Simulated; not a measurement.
# Unnamed-code run on a (001) slab of IrO2 (cut from a parent of space group no. 136; 18 atoms in the cell): self-consistent single point

Level of theory: PBEsol, PAW files made with PBE (plane waves; the unnamed code).

Input:

Unnamed-code input:
```yaml
crystal:
  lattice:
    - [4.57289000, 0.00000000, 0.00000000]
    - [0.00000000, 4.57289000, 0.00000000]
    - [0.00000000, 0.00000000, 23.94170000]
  atoms:
    - { symbol: Ir, position: [0.50000000, 0.50000000, 0.33414500] }
    - { symbol: Ir, position: [0.00000000, 0.00000000, 0.40048500] }
    - { symbol: Ir, position: [0.50000000, 0.50000000, 0.46683000] }
    - { symbol: Ir, position: [0.00000000, 0.00000000, 0.53317000] }
    - { symbol: Ir, position: [0.50000000, 0.50000000, 0.59951500] }
    - { symbol: Ir, position: [0.00000000, 0.00000000, 0.66585500] }
    - { symbol: O, position: [0.69134000, 0.69134000, 0.40048500] }
    - { symbol: O, position: [0.30866000, 0.30866000, 0.40048500] }
    - { symbol: O, position: [0.80866000, 0.19134000, 0.33414500] }
    - { symbol: O, position: [0.19134000, 0.80866000, 0.33414500] }
    - { symbol: O, position: [0.69134000, 0.69134000, 0.53317000] }
    - { symbol: O, position: [0.30866000, 0.30866000, 0.53317000] }
    - { symbol: O, position: [0.80866000, 0.19134000, 0.46683000] }
    - { symbol: O, position: [0.19134000, 0.80866000, 0.46683000] }
    - { symbol: O, position: [0.69134000, 0.69134000, 0.66585500] }
    - { symbol: O, position: [0.30866000, 0.30866000, 0.66585500] }
    - { symbol: O, position: [0.80866000, 0.19134000, 0.59951500] }
    - { symbol: O, position: [0.19134000, 0.80866000, 0.59951500] }
basis:
  ecutwfc: 420.0
kpoints:
  mp_grid:
    grid: [5, 5, 1]
hamiltonian:
  xc: pbesol
  pseudopotentials:
    paw: { folder: ./paw }
    kind: paw
scf:
  occupations:
    method: fermi_dirac
    width: 0.1
output:
  forces: true
  eigenvalues: true
  stress: true
```

The program printed (abridged):

```
WARN dft: RAYON_NUM_THREADS=1 ignored (pool sized by the plan → 1); use --threads N
Pseudopotentials: kind: paw
Pseudopotential: Ir, paw, valence charge 17
Pseudopotential: O, paw, valence charge 6
Crystal: 18 atoms, lattice volume = 500.653 Å³
Basis set: ecut = 420 eV, 9841 PW (Γ), exchange–correlation on 64×64×324 points (8 copies of the dense FFT grid, shifted against one another)
Bands: 105, of which v1, the nominal top of the filled ones, is band 87 counted from 1 (86 counted from 0)
Symmetry: 8 space group operations
Space group: P-421m (ITA 113), of the structure as read, at distance tolerance 7.9e-5 Å
k-points: 6 of 25
PAW frozen core: Ir, regenerated for the run's functional, and the local potential with it
PAW frozen core: O, regenerated for the run's functional, and the local potential with it
Initial density: superposition of atomic densities (neutral atoms: chi_scale 0, normalization atom)
Initial wavefunctions: pseudopotential atomic-orbital guess
Eigensolver: davidson
Functional: x = pbesol(κ = 0.804, μ = 0.12345679012345678), c = pbesol(β = 0.046)
SCF iter   1: F=—  HF=-77520.808923 eV  |F-HF|=—  |Δ(HF+E_count)|=         —  Δρ=1.07e-1  dr2=5.52e1  ethr=3.10e-3  ⟨swp⟩=5.7  Hψ=2304  notcnv=0  defer=5
all-band conjugate gradients solve this SCF's bands
preconditioner: auto → LDOS
SCF iter   2: F=—  HF=-77511.049241 eV  |F-HF|=—  |Δ(HF+E_count)|=    9.76e0  Δρ=5.94e-2  dr2=9.49e0  ethr=3.10e-3  ⟨swp⟩=3.0  Hψ=1315  notcnv=0  defer=13
SCF iter   3: F=—  HF=-77510.149693 eV  |F-HF|=—  |Δ(HF+E_count)|=   9.00e-1  Δρ=2.62e-2  dr2=3.94e0  ethr=3.10e-3  ⟨swp⟩=2.8  Hψ=1302  notcnv=0  defer=19
SCF iter   4: F=—  HF=-77509.676981 eV  |F-HF|=—  |Δ(HF+E_count)|=   4.73e-1  Δρ=1.22e-2  dr2=6.84e-1  ethr=2.26e-3  ⟨swp⟩=2.3  Hψ=774  notcnv=0  defer=19
SCF iter   5: F=—  HF=-77509.558584 eV  |F-HF|=—  |Δ(HF+E_count)|=   1.18e-1  Δρ=3.52e-3  dr2=8.94e-2  ethr=3.93e-4  ⟨swp⟩=3.0  Hψ=1090  notcnv=0  defer=18
SCF iter   6: F=—  HF=-77509.554263 eV  |F-HF|=—  |Δ(HF+E_count)|=   4.32e-3  Δρ=1.61e-3  dr2=1.36e-2  ethr=5.14e-5  ⟨swp⟩=1.0  Hψ=612  notcnv=0  defer=18
SCF iter   7: F=—  HF=-77509.553836 eV  |F-HF|=—  |Δ(HF+E_count)|=   4.27e-4  Δρ=6.73e-4  dr2=2.03e-3  ethr=7.83e-6  ⟨swp⟩=2.5  Hψ=915  notcnv=0  defer=18
SCF iter   8: F=—  HF=-77509.553955 eV  |F-HF|=—  |Δ(HF+E_count)|=   1.19e-4  Δρ=2.27e-4  dr2=3.17e-4  ethr=1.16e-6  ⟨swp⟩=1.8  Hψ=711  notcnv=0  defer=18
SCF iter   9: F=—  HF=-77509.554029 eV  |F-HF|=—  |Δ(HF+E_count)|=   7.36e-5  Δρ=3.98e-5  dr2=1.07e-5  ethr=1.82e-7  ⟨swp⟩=2.3  Hψ=830  notcnv=0  defer=18
SCF iter  10: F=—  HF=-77509.554521 eV  |F-HF|=—  |Δ(HF+E_count)|=   4.92e-4  Δρ=1.02e-5  dr2=9.15e-7  ethr=6.14e-9  ⟨swp⟩=2.2  Hψ=975  notcnv=0  defer=18
SCF iter  11: F=-77509.554523 eV  HF=-77509.554523 eV  |F-HF|=2.87e-7  |Δ(HF+E_count)|=   1.72e-6  Δρ=3.98e-6  dr2=9.79e-8  ethr=5.75e-11  ⟨swp⟩=12.0  Hψ=3133  notcnv=0
SCF 1 converged in 11 iterations: F = -77509.554523 eV  dr2 = 9.79e-8
SCF converged after 11 iterations
Free energy (F): -77509.554523 eV
Harris-Foulkes:  -77509.554523 eV  (|F-HF|=2.87e-7)
Internal energy: -77509.012228 eV  (E = F + TS)
E sigma→0 (E₀):  -77509.283375 eV
Entropy (-TS):   -0.542295 eV (-30.127 meV/atom)
Fermi energy:    2.151079 eV
--- Per-component energies (eV) ---
  E_band       = -3426.612090
  E_kinetic    = 5201.302862
  E_local      = -205002.969950  (includes V_loc(G=0)·N_el)
  E_nonlocal   = 1793.789613
  E_hartree    = 99683.296202
  E_xc         = -2190.172306
  E_vxc        = -2583.805213  (∫ρ·V_xc dr)
  E_paw        = -56652.463225  (= ΣΔE_a)
  E_vpaw       = -2201.539263  (= ΣTr[D̂ρ^β])
  E_aug_tail   = 0.012263  (compensation charges beyond the density's cutoff)
  E_ewald      = 79656.176769
  E_core_change = 2.015544  (= ΣΔE_core)
  E_smearing   = -0.542295  (= −TS)
  E_closure    = -0.000000  (closes the sum)
  Σ components = -77509.554523   (vs F -77509.554523, Δ=0.00e0)
--- Forces (eV/Å), atoms counted from 1 ---
  atom   1  Ir     0.00000000    -0.00000000     3.02609349
  atom   2  Ir    -0.00000000     0.00000000    -3.18141617
  atom   3  Ir     0.00000000     0.00000000     0.04045552
  atom   4  Ir     0.00000000    -0.00000000    -0.04045552
  atom   5  Ir    -0.00000000    -0.00000000     3.18141617
  atom   6  Ir     0.00000000     0.00000000    -3.02609349
  atom   7  O      0.16368883     0.16368883     0.22396496
  atom   8  O     -0.16368883    -0.16368883     0.22396496
  atom   9  O     -1.26286084     1.26286084     0.47005934
  atom  10  O      1.26286084    -1.26286084     0.47005934
  atom  11  O      0.09337511     0.09337511    -0.08521541
  atom  12  O     -0.09337511    -0.09337511    -0.08521541
  atom  13  O     -0.09337511     0.09337511     0.08521541
  atom  14  O      0.09337511    -0.09337511     0.08521541
  atom  15  O      1.26286084     1.26286084    -0.47005934
  atom  16  O     -1.26286084    -1.26286084    -0.47005934
  atom  17  O     -0.16368883     0.16368883    -0.22396496
  atom  18  O      0.16368883    -0.16368883    -0.22396496
  max |Σ_I F_I| component: 2.22e-16 eV/Å
--- Stress (GPa, compression-positive) ---
       -7.291470       0.000000       0.000000
        0.000000      -7.291470      -0.000000
        0.000000      -0.000000      -6.018980
  P = ⅓ Tr σ = -6.8673 GPa (-68.673 kbar)
  The stress holds the Pulay correction. Without it, at fixed plane waves, as pw.x and ABINIT print it: P = -7.0625 GPa
--- Band table (eV; the first three rows and the last of 6) ---
  k-point 0: bands = ["-91.2537", "-91.2536", "-91.2416", "-91.2411", "-90.6975", "-90.6975", "-48.1907", "-48.1907", "-48.0901", "-48.0901", "-48.0887", "-48.0873", "-48.0157", "-48.0103", "-47.8783", "-47.8783", "-47.7963", "-47.7963", "-47.6183", [...]
  k-point 1: bands = ["-91.2536", "-91.2536", "-91.2415", "-91.2411", "-90.6975", "-90.6975", "-48.1909", "-48.1908", "-48.0944", "-48.0942", "-48.0840", "-48.0831", "-48.0152", "-48.0108", "-47.8785", "-47.8785", "-47.7963", "-47.7963", "-47.6184", [...]
  k-point 2: bands = ["-91.2536", "-91.2536", "-91.2414", "-91.2413", "-90.6975", "-90.6975", "-48.1910", "-48.1910", "-48.0973", "-48.0973", "-48.0804", "-48.0800", "-48.0139", "-48.0122", "-47.8789", "-47.8789", "-47.7963", "-47.7963", "-47.6187", [...]
  k-point 5: bands = ["-91.2536", "-91.2536", "-91.2414", "-91.2413", "-90.6975", "-90.6975", "-48.1912", "-48.1912", "-48.0945", "-48.0907", "-48.0878", "-48.0836", "-48.0133", "-48.0128", "-47.8786", "-47.8784", "-47.7967", "-47.7966", "-47.6186", [...]
```

The run converged in 11 iterations.

The starting cell comes from a database of computed structures (which also holds hypothetical and non-ambient phases and stackings), without a prior relaxation at this level. The slab is cut from that crystal, and its faces are unrelaxed. Its lattice was rescaled in the plane by a random factor within 2.5 % of one. Spin-orbit coupling is off. Spin polarisation is off. Forces in this geometry exceed 1 eV/Å.
